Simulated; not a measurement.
**A computed series for BaSnO3: point defects**

Consider a 10-atom supercell of BaSnO₃ in the cubic perovskite structure (space group Pm-3m, No. 221; a = 4.131 Å) at its relaxed geometry.

One neutral defect a cell, atoms relaxed at fixed cell.

Method: r2SCAN (PAW; 500 eV plane waves; without spin-orbit coupling).

```csv
case,largest displacement of a host atom from its site in the perfect cell,pressure
perfect supercell,–,0.0 GPa
O interstitial (started 1.76 Å from the nearest host atom),0.39 Å,15.7 GPa
"Ba vacancy, symmetric start",0.00 Å,-4.2 GPa
Sn on a Ba site (antisite),0.25 Å,-1.4 GPa
```

The magnetic state is the one reached from the starting moments; the real material's order can differ, and small cells can't hold many antiferromagnetic ones. In so small a cell the defect repeats every few ångströms: this is an ordered compound, not a dilute defect. A case with no gap was solved on a k-mesh chosen for an insulator, which is coarse for it. Defects with a symmetric start kept the site's symmetry and may sit on a saddle; the others started slightly shaken. Seeded moments were not kept for O interstitial (started 1.76 Å from the nearest host atom) and Sn on a Ba site (antisite).
